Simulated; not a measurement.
Functionals compared on NH3 on the 1x1 (101) surface of anatase TiO2 (cut with top plane O), one in a 2x1 cell, started at the site 'top O #2', in the program (plane waves, PAW). The structure was relaxed with PBE; the other rows are single points on it, each with its references at the same level. Cutoff 420 eV (500 eV for r2SCAN). HSE06 used the coarser mesh 2x3x1.

Host crystal: anatase TiO2, with a band gap (PBE, scalar-relativistic without spin-orbit coupling).

Model: 40-atom slab, 9.4 Å thick at the start under the adsorbate (thin: gaps and levels are the slab's own), 3x4x1 mesh, Fermi-Dirac 0.01 eV, dipole correction, 14 atoms held, the rest relaxed; no symmetry held; no spin, no spin-orbit, no U, no dispersion correction. At the end it is bonded to Ti. In PBE it is, or lies within 0.03 eV of, the lowest of the starts that converged. These notes are the PBE run's. Adsorption energies are against NH3(g). A negative adsorption energy means that the adsorbate is more stable on the surface than in its reference.

A dash marks a value that is undefined for that row or was read on another mesh.

```
functional  adsorption energy (eV)  gap of the slab on its k-mesh (eV)  highest filled level below the top vacuum level (eV)   rough cost of the single point
----------  ----------------------  ----------------------------------  ----------------------------------------------------  -------------------------------
PBE                          -0.79                                2.51                                                  5.52                                –
RPBE                         -0.54                                2.55                                                  5.41  around 100 core-seconds (rough)
r2SCAN                       -1.01                                2.87                                                  5.82      very roughly 3 core-minutes
HSE06                        -0.88                                   –                                                     –   around 50 core-minutes (rough)
```

The program is an electronic-structure code.
